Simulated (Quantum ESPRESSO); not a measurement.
# Convergence test for Sr₂ZnSb₂ (P-6m2, 5 atoms in the cell)

```xyz
5
Lattice="4.6564 0.0000 0.0000 -2.3282 4.0325 0.0000 0.0000 0.0000 8.7185" Properties=species:S:1:pos:R:3 pbc="T T T"
Sr     0.0000     2.6884     6.2102
Sr     0.0000     2.6884     2.5083
Zn     2.3282     1.3442     0.0000
Sb     2.3282     1.3442     4.3592
Sb     0.0000     0.0000     0.0000
```

Level of theory: LDA (PZ), GBRV 1.5 ultrasoft (LDA) pseudopotentials (plane waves; Quantum ESPRESSO 7.5).

The starting cell comes from a database of computed structures (which also holds hypothetical and non-ambient phases and stackings), without a prior relaxation at this level. Its lattice was rescaled by a random factor within 2.5 % of one. The run gives no clean gap (levels at the Fermi energy touch, overlap or are partly filled at this smearing), which alone does not show that the compound is a metal. Without a gap this mesh is coarse (it stands for a supercell whose shortest vector is 17 Å).

Held fixed: ecutwfc = 50 Ry; occupations = smearing; smearing = mp; degauss = 0.0073499 Ry; potentials = {Sr: sr_lda_v1.uspp.F.UPF, Zn: zn_lda_v1.uspp.F.UPF, Sb: sb_lda_v1.4.uspp.F.UPF}; K_POINTS = automatic 6 6 2 0 0 0; conv_thr = 1e-10 Ry.

ΔF is the free energy per atom less that of the last row (800 Ry).

```tsv
ecutrho	ΔF (meV/atom)	pressure (GPa)	largest force (eV/Å)	iterations
100 Ry	-3.8	-2.68	0.027	21
150 Ry	-0.02	-2.85	0.027	23
200 Ry	0.00	-2.85	0.027	23
250 Ry	-0.02	-2.85	0.027	22
300 Ry	-0.01	-2.85	0.027	21
400 Ry	-0.01	-2.85	0.027	21
500 Ry	0.01	-2.85	0.027	21
600 Ry	0.00	-2.85	0.027	21
800 Ry	0.00	-2.85	0.027	22
```

Pressure within 0.05 GPa of the last row: from ecutrho = 150 Ry on; the one before it is off by 0.17 GPa. The value it settles on is -2.85 GPa at this level of theory and with the other settings as held.

Largest force within 0.01 eV/Å of the last row: from ecutrho = 100 Ry on, the coarsest one. The value it settles on is 0.027 eV/Å at this level of theory and with the other settings as held.
